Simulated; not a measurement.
A periodic model of molten Nb10Te40: The frame is taken from the liquid, at a set temperature of 1150 K (mean kinetic temperature of the stretch 1193 K), run with the CHGNet potential and a short-range wall. The volume is set by the preparation, not predicted. It is a model cell: composition and starting density were chosen by hand, and all elements were melted together. Levels lie close to the Fermi energy in this frame, and no moments were tried. The stretch lasted under a few ps.

```xyz
50
Lattice="11.5482 0.0000 0.0000 0.0000 11.5482 0.0000 0.0000 0.0000 11.5482" Properties=species:S:1:pos:R:3 pbc="T T T"
Nb     7.1628     2.3434     6.6664
Nb     9.3348     1.9391    10.4891
Nb     6.3926     4.7482     5.1537
Nb     8.7726     9.2478     0.6982
Nb     4.0706     7.0603     1.4509
Nb     9.0309     4.5324     5.8669
Nb     0.9204     9.6935     9.0965
Nb     3.1060     8.0620     9.2840
Nb    10.6483     4.9820     3.1597
Nb     0.6313     1.0492     9.1476
Te     9.9093     1.9243     7.5813
Te     0.3732    11.2626     6.7196
Te     3.9009     5.8540     6.9743
Te     3.2191    11.1962     8.9380
Te     0.4784     4.2826     5.5482
Te     6.9911     3.5607    11.4699
Te     7.2337     6.7576     0.5304
Te     5.7010     8.1680     7.6859
Te     2.5360    11.3306     3.4967
Te     3.5045     5.5766    10.5475
Te     5.0131     8.0995     3.7996
Te    10.9793     7.9895     4.1336
Te     3.7473     1.5499     1.9093
Te     7.3789     0.4967     0.6648
Te     7.6998     7.0775     6.1403
Te     2.1458     4.8849     1.9148
Te     8.2414     5.7999     3.4625
Te     0.2002     1.8853     3.8072
Te     2.1932     7.5399     3.2038
Te     5.4300     0.2692     5.6126
Te     2.0488     8.7667     6.6105
Te     0.3886     3.6917     9.9225
Te     1.5988     8.7569     0.2192
Te     6.2649     1.2761     9.1196
Te     5.3039     4.5626     2.5225
Te     9.3622     5.0757     8.7857
Te     4.0274     3.0638     5.9931
Te     7.8554     9.9619     3.1839
Te     8.5752     2.1942     4.2456
Te     0.5757     7.1910     8.2771
Te     7.8711    10.7747     6.6750
Te     7.4433     9.6244     9.6095
Te    10.7080     2.9880     1.1188
Te    10.2579     6.9600     0.7306
Te     1.9456     0.4385    11.5152
Te     6.8420     4.4360     8.1096
Te     5.0405     9.2444     0.3097
Te    10.1672    10.8527    10.3179
Te    10.4679    10.6933     2.5528
Te     2.9987     2.5735     8.7676
```

Calculation: PBE-D3(BJ), scalar-relativistic without spin-orbit coupling, PAW (unnamed code default set, large-core Te) (plane waves to 420 eV). Sampling: one k-point at (1/4, 1/4, 1/4); Fermi-Dirac width 0.1 eV; no spin polarisation. One k-point is coarse where levels lie close to the Fermi energy, as here: forces can move by some tenths of an eV/Å on a denser mesh.

**Question.** What static pressure (without the ions' kinetic part) does the frame have on this sampling and cutoff?

**Answer.** -0.61 GPa

**Question.** Which atoms bear the largest forces, and how large is the r.m.s. force component?

**Answer.** Nb1 (3.05 eV/Å along [-0.13, -0.87, -0.49]), Te18 (2.67 eV/Å along [-0.79, 0.30, 0.54]), Te46 (2.14 eV/Å along [-0.78, 0.57, 0.25]), Te29 (2.11 eV/Å along [-0.13, 0.10, 0.99]), Te40 (2.02 eV/Å along [-0.47, -0.88, 0.12]), Nb9 (1.97 eV/Å along [0.99, 0.00, 0.13]), Nb5 (1.88 eV/Å along [0.35, -0.51, -0.79]), Te14 (1.73 eV/Å along [0.63, -0.76, 0.14]). The r.m.s. component is 0.74 eV/Å.
